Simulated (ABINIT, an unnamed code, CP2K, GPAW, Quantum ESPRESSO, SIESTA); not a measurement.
# Code comparison for SrAl2 (Imma, 6 atoms in the cell)

Self-consistent single point.

```
SrAl2
1.0
   -2.46218     4.05678     4.04831
    2.46218    -4.05678     4.04831
    2.46218     4.05678    -4.04831
Sr Al
2 4
Cartesian
  2.46218   2.02839   0.40750
  0.00000   2.02839   3.64081
  2.46218  -0.55610   2.74775
  0.00000   4.61289   1.30056
  0.00000   0.55610   6.79606
  2.46218   3.50068  -2.74775
```

Shared settings, as the unnamed code writes them: kpoints.mp_grid.grid = 6 6 6; scf.occupations.method = gaussian; scf.occupations.width = 0.1 eV. Potentials and cutoffs stand in the table.

| code | model | pressure (GPa) | largest force (eV/Å) | cutoff |
|---|---|---|---|---|
| CP2K | PBEsol, GPW, DZVP-MOLOPT-SR-GTH basis, GTH-PBE potentials (GTH_POTENTIALS) | -3.24 | 0.079 | grid 500 Ry |
| unnamed code | PBEsol, PAW files made with PBE | -4.03 | 0.109 | 420 eV |
| SIESTA | GGA PBEsol, numerical atomic orbitals DZP, PseudoDojo PBEsol standard norm-conserving potentials (rewritten from UPF to PSML) | 0.63 | 0.178 | grid 300 Ry |
| Quantum ESPRESSO | PBEsol, SSSP 1.1.2 efficiency (PBE) pseudopotentials | -4.00 | 0.109 | 40 Ry |
| GPAW | PBEsol, GPAW PAW datasets PBEsol (made by gpaw-setup) | -3.88 | 0.098 | 550 eV |
| ABINIT | PBEsol, norm-conserving pseudopotentials (PseudoDojo nc-sr-04 PBEsol standard) | -4.06 | 0.109 | 925 eV |

Size of the force on each atom (eV/Å): Sizes of forces hide their directions.

| code | Sr1 | Sr2 | Al3 | Al4 | Al5 | Al6 |
|---|---|---|---|---|---|---|
| CP2K | 0.079 | 0.079 | 0.019 | 0.019 | 0.019 | 0.019 |
| unnamed code | 0.109 | 0.109 | 0.019 | 0.019 | 0.019 | 0.019 |
| SIESTA | 0.178 | 0.178 | 0.070 | 0.070 | 0.070 | 0.070 |
| Quantum ESPRESSO | 0.109 | 0.109 | 0.019 | 0.019 | 0.019 | 0.019 |
| GPAW | 0.098 | 0.098 | 0.019 | 0.019 | 0.019 | 0.019 |
| ABINIT | 0.109 | 0.109 | 0.021 | 0.021 | 0.021 | 0.021 |

The spread over the programs that give each value: pressure within 4.69 GPa; largest force within 0.099 eV/Å.

CP2K and SIESTA use small atom-centred bases, whose incompleteness enters pressures, forces and empty levels differently from a plane-wave cutoff. The unnamed code's pressure is given at a fixed set of plane waves, as the other plane-wave codes print theirs. In the pressure, SIESTA (by 4.64) lies more than 1 GPa from the median of the plane-wave programs. In the sizes of the forces, SIESTA lies furthest from the plane-wave programs, which agree closely with one another.

The starting cell comes from a database of computed structures (which also holds hypothetical and non-ambient phases and stackings), without a prior relaxation at this level. Its lattice was rescaled by a random factor within 2.5 % of one.

Left out of this page: Elk (not drawn, or without a comparable value).

Keys are those of the unnamed code.
